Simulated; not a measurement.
## Li3Bi, element substitutions

Take Li3Bi (space group Fm-3m, No. 225; a = 6.7015 Å; a cell from a computed database, its experimental status unchecked) as the base.

Each row replaces one element on all its sites; cell and atoms are relaxed.

Method: r2SCAN, PAW, 500 eV (spin-orbit coupling left out).

**Question.** Only one of these has no band gap. Which?
A. Li → Cs
B. Bi → Sb
C. Bi → Cr

**Answer.** C, Bi → Cr. Computed: Bi → Sb: 1.10 eV; Li → Cs: 0.81 eV; Bi → Cr: zero

The magnetic state is the one reached from the starting moments; the real material's order can differ, and small cells can't hold many antiferromagnetic ones. Spin-orbit coupling, missing from the scalar runs, can matter with Bi and Sb. Stability against distortions was not tested. For Cs3Bi and Li3Cr in this form, whether it has been made was not checked.
